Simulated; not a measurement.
# Rb: response to strain

Start from Rb in the bcc (W type) structure (space group Im-3m, No. 229; a = 5.571 Å; relaxed with 0.1 eV smearing).

Strains are applied to the cell and any free atomic positions relax.

Calculations: PBEsol (PAW, scalar-relativistic without spin-orbit coupling).

Notes on the quantities. energy relative to the base: free energy F.

```json
[
 {"change": "base", "energy relative to the base": "0 meV/atom", "pressure": "0.0 GPa", "volume per atom": "86.46 Å³"},
 {"change": "isotropic strain −2.50 %", "energy relative to the base": "___", "pressure": "___", "volume per atom": "80.14 Å³"},
 {"change": "isotropic strain −2.00 %", "energy relative to the base": "+3.0 meV/atom", "pressure": "0.2 GPa", "volume per atom": "81.38 Å³"},
 {"change": "isotropic strain −1.50 %", "energy relative to the base": "+1.7 meV/atom", "pressure": "0.1 GPa", "volume per atom": "82.63 Å³"},
 {"change": "isotropic strain −1.00 %", "energy relative to the base": "+0.7 meV/atom", "pressure": "0.1 GPa", "volume per atom": "83.90 Å³"},
 {"change": "isotropic strain −0.50 %", "energy relative to the base": "+0.2 meV/atom", "pressure": "0.0 GPa", "volume per atom": "85.17 Å³"},
 {"change": "isotropic strain +0.50 %", "energy relative to the base": "+0.2 meV/atom", "pressure": "0.0 GPa", "volume per atom": "87.77 Å³"},
 {"change": "isotropic strain +1.00 %", "energy relative to the base": "+0.7 meV/atom", "pressure": "-0.1 GPa", "volume per atom": "89.08 Å³"},
 {"change": "isotropic strain +2.50 %", "energy relative to the base": "+4.1 meV/atom", "pressure": "-0.2 GPa", "volume per atom": "93.11 Å³"},
 {"change": "isotropic strain +3.00 %", "energy relative to the base": "+5.8 meV/atom", "pressure": "-0.2 GPa", "volume per atom": "94.48 Å³"}
]
```

Some entries are withheld; estimate them.


- isotropic strain −2.50 %, energy relative to the base: +4.7 meV/atom
- isotropic strain −2.50 %, pressure: 0.3 GPa

Whether these cells are dynamically stable was not tested. All final runs are without spin polarisation.
